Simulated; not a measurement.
**Generalised stacking-fault line: ZrC (rock salt), {110} plane, cut in the gap of 1.66 Å between CZr and CZr layers, slip along 1/2<110>**

These are PBE (plane waves to 420 eV, PAW) values and carry that method's errors.

One fault in a tilted periodic cell of 10 layers (16.648 Å high, held); atoms relax along the normal alone, which with the held height raises the peaks somewhat. Slip vector 3.330 Å long. k-points: Γ-centred 9×12×3 mesh; occupations: Fermi-Dirac, 0.10 eV; spin polarisation not allowed. Spin-orbit coupling is left out.

```tsv
fraction of slip	γ (mJ/m²)
0.000	0
0.083	281
0.167	865
0.250	1452
0.333	1917
0.417	2208
0.500	2306
0.583	2208
0.667	1917
0.750	1453
0.833	865
0.917	281
```

```yaml
highest_fault_energy_on_the_line: 2310 mJ/m² at 0.50 of the slip
inner minima (faults that can rest on this line): none on the points computed
steepest rise (ideal shear stress of rigid slip, from neighbouring points): 21 GPa
pressure_of_the_held_cell_at_the_peak: 6.89 GPa
```
